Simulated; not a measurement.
NaNbO3: biaxial strain −1.73 %, plane normal [001], relaxed out of plane

Consider NaNbO₃ in the cubic perovskite structure (space group Pm-3m, No. 221; a = 3.9483 Å; a model cell). Axes: x, y, z lie along the cube axes.

Perturbation: biaxial strain −1.73 %, plane normal [001], relaxed out of plane (Cartesian); in-plane vectors clamped, the third vector and the atoms free.

Method: r2SCAN (PAW; 500 eV plane waves; no SOC). Settings: 8×8×8 k-points, 0.05 eV Fermi–Dirac smearing.

- Volume per atom = 11.96 Å³ (base 12.31 Å³)
- Space group = P4/mmm (No. 123) (base Pm-3m (No. 221))
- Shortest interatomic distance = 194.0 pm (base 197.4 pm)
- Energy relative to the base (free energy F) = +12 meV/atom
- Band gap = 2.15 eV (base 2.09 eV)
- Gap character = indirect, A → Γ
- Smallest direct gap = 2.93 eV (base 2.88 eV)
- Out-of-plane strain = +0.63 %
- Ratio −ε⊥/ε∥ = 0.37
- Mean in-plane stress (compression positive) = +9.4 GPa

Final structure (turned so that z lies along the plane normal):

```
CELL_PARAMETERS angstrom
      3.88004     0.00000     0.00000
      0.00000     3.88004     0.00000
      0.00000     0.00000     3.97339
ATOMIC_POSITIONS crystal
  Na 0.00000 0.00000 0.00000
  Nb 0.50000 0.50000 0.50000
  O  0.00000 0.50000 0.50000
  O  0.50000 0.50000 0.00000
  O  0.50000 0.00000 0.50000
```

No phonon test of stability was made. Many cubic perovskites are stable only at high temperature; tilts and polar distortions were not tested. k-point labels follow each cell's own Brillouin zone.
